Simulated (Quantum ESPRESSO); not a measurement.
Quantum ESPRESSO 7.5, DFT, PBE, plane waves, PseudoDojo 0.5 standard norm-conserving PBE (local tails restored to the Coulomb form): unreconstructed Si(100) slab of 11 layers, 1x1, atoms displaced (Si11), unrelaxed, 11 atoms. Basis and mesh were picked for this test and aren't claimed converged.

```json
{
  "cell": "3.84, 3.84, 22.58 Å; 90, 90, 90°",
  "distance_to_the_nearest_atom": "2.30 to 2.35 Å",
  "task": "scf",
  "k mesh": "5×5×1",
  "ecutwfc": "36 Ry",
  "ecutrho": "144 Ry",
  "occupations": "smearing",
  "smearing": "mv",
  "degauss": "0.02 Ry",
  "conv_thr": "1.1e-08 Ry",
  "tprnfor": "true",
  "tstress": "false",
  "k-point pools (-nk)": "8",
  "diagonalization": "david (default)",
  "k-points computed": "13",
  "bands": "26",
  "electrons": "44",
  "G-vectors of the density": "65547",
  "FFT grid": "27×27×180"
}
```

One run each.

All on 8 ranks. Base settings, kept where nothing else is said: mixing_mode = plain (default), mixing_beta = 0.7 (default), mixing_ndim = 8 (default). The settings tried:
- mixing_mode = local-TF, mixing_beta = 0.4
- mixing_mode = local-TF
- mixing_mode = TF, mixing_beta = 0.4
- mixing_mode = TF, mixing_beta = 1
- mixing_mode = TF
- mixing_mode = local-TF, mixing_beta = 0.2
- mixing_ndim = 16
- mixing_beta = 0.1
- mixing_beta = 1
- mixing_mode = local-TF, mixing_beta = 0.1
- mixing_beta = 0.2
- mixing_mode = TF, mixing_beta = 0.2
- mixing_ndim = 4
- the base settings
- mixing_ndim = 2
- mixing_mode = TF, mixing_beta = 0.1
- mixing_beta = 0.4

Problem. Predict which of these converge in the fewest SCF iterations.

Solution. Fewest SCF iterations, with those close behind: mixing_mode = local-TF (13); mixing_mode = local-TF, mixing_beta = 0.4 (15); mixing_beta = 0.4 (16); mixing_ndim = 16 (16). Most among those that reach the base run's result: mixing_mode = TF, mixing_beta = 0.1 (38). No count from: mixing_ndim = 2 (unfinished when stopped at the time that we allowed, after 98 SCF iterations). All the others converged.

```
setting                                    SCF iterations        end
-----------------------------------------  --------------  ---------
mixing_mode = local-TF                                 13  converged
mixing_mode = local-TF, mixing_beta = 0.4              15  converged
mixing_beta = 0.4                                      16  converged
mixing_ndim = 16                                       16  converged
the base settings                                      18  converged
mixing_mode = TF                                       18  converged
mixing_mode = TF, mixing_beta = 1                      18  converged
mixing_beta = 0.2                                      20  converged
mixing_beta = 1                                        20  converged
mixing_mode = local-TF, mixing_beta = 0.2              20  converged
mixing_mode = TF, mixing_beta = 0.4                    21  converged
mixing_beta = 0.1                                      25  converged
mixing_ndim = 4                                        25  converged
mixing_mode = TF, mixing_beta = 0.2                    32  converged
mixing_mode = local-TF, mixing_beta = 0.1              33  converged
mixing_mode = TF, mixing_beta = 0.1                    38  converged
```
